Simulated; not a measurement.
Functionals compared on the (110) surface of rock-salt TiN in its 1x1 cell (cut with top plane N + Ti, bottom plane N + Ti), outermost plane spacing 1.50 Å in the ideal cut, in the program (plane waves, PAW). The structure was relaxed with PBE; the other rows are single points on it, each with its references at the same level. Cutoff 420 eV (500 eV for r2SCAN).

Slab: 16 atoms, N8Ti8, 10.5 Å thick at the start; k 12x9x1, smearing 0.1 eV, dipole-corrected; all atoms relaxed; held to the start's symmetry, so lower structures may exist; no spin, no spin-orbit, no U. These notes are the PBE run's.

| functional | surface energy (J/m²) | work function of the top face (eV) | rough cost of the single point |
|---|---|---|---|
| PBE | 2.66 | 3.18 | – |
| LDA | 3.19 | 3.56 | about 100 core-seconds (a rough figure) |
| PBEsol | … | … | about 100 core-seconds (a rough figure) |
| RPBE | 2.40 | 2.99 | around 110 core-seconds (rough) |
| r2SCAN | 2.97 | 3.07 | roughly 3 core-minutes |

What belongs in the gaps?


- PBEsol, surface energy (J/m²): 2.98
- PBEsol, work function of the top face (eV): 3.25

The program is a code for electronic structure.
